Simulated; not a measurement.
Structures of equal composition on the (100) surface of rock-salt TaC: Ru on all Ta sites of the second plane; Ru on all Ta sites of the top plane. The slabs share one bottom face, and each structure is named by its start. These are constructed structures in small cells; real faces may alloy, dewet or reconstruct in larger ones, and not all known structures of the face are among them. Slabs of six atomic planes, the Ru plane included, Fermi-Dirac smearing of 0.1 eV. Bottom of the slabs: a bare face, its two planes held. Relaxed from the named starts with such symmetry as they have, on meshes of like density; energies extrapolated to zero smearing; no spin-orbit coupling, no U. Spin-polarised runs, if any, are marked in brackets, and their order is one that fits the cell; the others ran without spin.

Host crystal: rock-salt TaC, a metal or without a clear band gap (PBE).

Calculation: PBE (plane waves to 420 eV, PAW).

Task: Order them by energy per 1x1 cell (lowest first) at the level PBE.

Result: Ru on all Ta sites of the second plane (0.000 eV), Ru on all Ta sites of the top plane (0.841 eV)
